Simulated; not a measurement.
# Energy of MoGe (space group No. 221) less that of MoGe (space group No. 187), by level of theory

Both structures are hypothetical: MoGe set in the CsCl type (No. 221) and in the WC type (No. 187). No measured value is used here.

Q: Put these levels in order of the energy of MoGe (space group No. 221) less that of MoGe (space group No. 187) that they give for MoGe, smallest first: HSE06, PBE0, r²SCAN.

A: r²SCAN (226 meV/atom), HSE06 (276 meV/atom), PBE0 (305 meV/atom)

PBE0, HSE06: exact exchange on metals is sensitive to the k mesh and can open a false gap. PBE0, HSE06: the run warned that the count of filled bands differs between k points. Values are at the r²SCAN cell; r²SCAN at the level's own relaxed cell. The program's density-functional and Hartree–Fock values are scalar-relativistic unless marked +SOC, with PAW data made under PBE.
